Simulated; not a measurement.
Take SnTe in the rock salt structure (space group Fm-3m, No. 225) as the base.

```
CELL_PARAMETERS angstrom
      0.00000     3.20463     3.20463
      3.20463     0.00000     3.20463
      3.20463     3.20463     0.00000
ATOMIC_POSITIONS crystal
  Te 0.00000 0.00000 0.00000
  Sn 0.50000 0.50000 0.50000
```

Cartesian axes are those of the cell as printed.

Method: PBE, without spin-orbit coupling, earlier PAW set.

Base values:

- Volume per atom: 32.91 Å³
- Pressure: 0.0 GPa
- Band gap: 0.05 eV

Now apply this change: tensile biaxial strain of 0.19 % in the plane normal to [110], as in epitaxy on a mismatched substrate; the out-of-plane cell vector and the atoms relax.

Predict the new volume per atom.

The volume per atom grows by 0.09 Å³ (32.91 Å³ → 33.00 Å³).

What happens to the pressure?

The pressure (mean of the normal stresses, compression positive) is nearly the same (0.0 GPa against -0.1 GPa).

How does this affect the band gap?

The band gap becomes zero (base: 0.05 eV).

Predict the new energy relative to the base.

The energy is nearly the same.

A biaxial case was relaxed in a doubled cell and then solved in the primitive one. Spin-orbit coupling, missing from the scalar runs, can matter with Te. No phonon test of stability was made. All final runs are without spin polarisation. Gaps under 0.05 eV, about the width of the smearing, are given as zero. The zero or small gap of SnTe can change with the level of theory.
